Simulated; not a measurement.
Start of a relaxation of Ga2O3 (corundum start, 60-atom cell) (held in this type by symmetry, stable or not):

```
CELL_PARAMETERS angstrom
      7.59000     4.38209     0.00000
     -2.53000     4.38209     0.00000
      0.00000     0.00000    13.62000
ATOMIC_POSITIONS crystal
  Ga 0.00000 0.00000 0.85300
  Ga 0.50000 0.50000 0.85300
  Ga 0.33333 0.00000 0.18633
  Ga 0.16667 0.50000 0.51967
  Ga 0.83333 0.50000 0.18633
  Ga 0.66667 0.00000 0.51967
  Ga 0.00000 0.00000 0.35300
  Ga 0.50000 0.50000 0.35300
  Ga 0.33333 0.00000 0.68633
  Ga 0.16667 0.50000 0.01967
  Ga 0.83333 0.50000 0.68633
  Ga 0.66667 0.00000 0.01967
  Ga 0.00000 0.00000 0.14700
  Ga 0.50000 0.50000 0.14700
  Ga 0.33333 0.00000 0.48033
  Ga 0.16667 0.50000 0.81367
  Ga 0.83333 0.50000 0.48033
  Ga 0.66667 0.00000 0.81367
  Ga 0.00000 0.00000 0.64700
  Ga 0.50000 0.50000 0.64700
  Ga 0.33333 0.00000 0.98033
  Ga 0.16667 0.50000 0.31367
  Ga 0.83333 0.50000 0.98033
  Ga 0.66667 0.00000 0.31367
  O  0.01417 0.65250 0.41667
  O  0.51417 0.15250 0.41667
  O  0.34750 0.65250 0.75000
  O  0.18083 0.15250 0.08333
  O  0.84750 0.15250 0.75000
  O  0.68083 0.65250 0.08333
  O  0.81917 0.15250 0.41667
  O  0.31917 0.65250 0.41667
  O  0.15250 0.15250 0.75000
  O  0.98583 0.65250 0.08333
  O  0.65250 0.65250 0.75000
  O  0.48583 0.15250 0.08333
  O  0.98583 0.34750 0.58333
  O  0.48583 0.84750 0.58333
  O  0.31917 0.34750 0.91667
  O  0.15250 0.84750 0.25000
  O  0.81917 0.84750 0.91667
  O  0.65250 0.34750 0.25000
  O  0.83333 0.80500 0.58333
  O  0.33333 0.30500 0.58333
  O  0.16667 0.80500 0.91667
  O  0.00000 0.30500 0.25000
  O  0.66667 0.30500 0.91667
  O  0.50000 0.80500 0.25000
  O  0.18083 0.84750 0.58333
  O  0.68083 0.34750 0.58333
  O  0.51417 0.84750 0.91667
  O  0.34750 0.34750 0.25000
  O  0.01417 0.34750 0.91667
  O  0.84750 0.84750 0.25000
  O  0.16667 0.19500 0.41667
  O  0.66667 0.69500 0.41667
  O  0.50000 0.19500 0.75000
  O  0.33333 0.69500 0.08333
  O  0.00000 0.69500 0.75000
  O  0.83333 0.19500 0.08333
```

Computed with PBE (plane waves to 420 eV, PAW). Spin–orbit coupling is left out. Its k-point mesh 3×4×2, Fermi–Dirac width 0.01 eV.

Held fixed: nothing of the cell; free forces relaxed under 0.03 eV/Å.

Question: What does it relax into, and how much energy is released?

Answer: The energy falls by 0.199 eV, and the end has space group R-3c, which the start had and the run cannot lower.

```
CELL_PARAMETERS angstrom
      7.58602     4.37979     0.00004
     -2.52878     4.37998     0.00000
      0.00005     0.00003    13.62386
ATOMIC_POSITIONS crystal
  Ga 0.00000 0.00000 0.85584
  Ga 0.50000 0.50000 0.85584
  Ga 0.33334 0.00000 0.18917
  Ga 0.16667 0.50000 0.52250
  Ga 0.83334 0.50000 0.18917
  Ga 0.66667 0.00000 0.52250
  Ga 0.00000 0.00000 0.35584
  Ga 0.50000 0.50000 0.35584
  Ga 0.33334 0.00000 0.68917
  Ga 0.16667 0.50000 0.02250
  Ga 0.83334 0.50000 0.68917
  Ga 0.66667 0.00000 0.02250
  Ga 0.00000 0.00000 0.14416
  Ga 0.50000 0.50000 0.14416
  Ga 0.33333 0.00000 0.47750
  Ga 0.16666 0.50000 0.81083
  Ga 0.83333 0.50000 0.47750
  Ga 0.66666 0.00000 0.81083
  Ga 0.00000 0.00000 0.64416
  Ga 0.50000 0.50000 0.64416
  Ga 0.33333 0.00000 0.97750
  Ga 0.16666 0.50000 0.31083
  Ga 0.83333 0.50000 0.97750
  Ga 0.66666 0.00000 0.31083
  O  0.01510 0.65157 0.41667
  O  0.51510 0.15157 0.41667
  O  0.34843 0.65157 0.75000
  O  0.18176 0.15157 0.08333
  O  0.84843 0.15157 0.75000
  O  0.68176 0.65157 0.08333
  O  0.81824 0.15157 0.41667
  O  0.31824 0.65157 0.41667
  O  0.15157 0.15157 0.75000
  O  0.98490 0.65157 0.08333
  O  0.65157 0.65157 0.75000
  O  0.48490 0.15157 0.08333
  O  0.98490 0.34843 0.58333
  O  0.48490 0.84843 0.58333
  O  0.31824 0.34843 0.91667
  O  0.15157 0.84843 0.25000
  O  0.81824 0.84843 0.91667
  O  0.65157 0.34843 0.25000
  O  0.83333 0.80314 0.58333
  O  0.33333 0.30314 0.58333
  O  0.16667 0.80314 0.91667
  O  0.00000 0.30314 0.25000
  O  0.66667 0.30314 0.91667
  O  0.50000 0.80314 0.25000
  O  0.18176 0.84843 0.58333
  O  0.68176 0.34843 0.58333
  O  0.51510 0.84843 0.91667
  O  0.34843 0.34843 0.25000
  O  0.01510 0.34843 0.91667
  O  0.84843 0.84843 0.25000
  O  0.16667 0.19686 0.41667
  O  0.66667 0.69686 0.41667
  O  0.50000 0.19686 0.75000
  O  0.33333 0.69686 0.08333
  O  0.00000 0.69686 0.75000
  O  0.83333 0.19686 0.08333
```
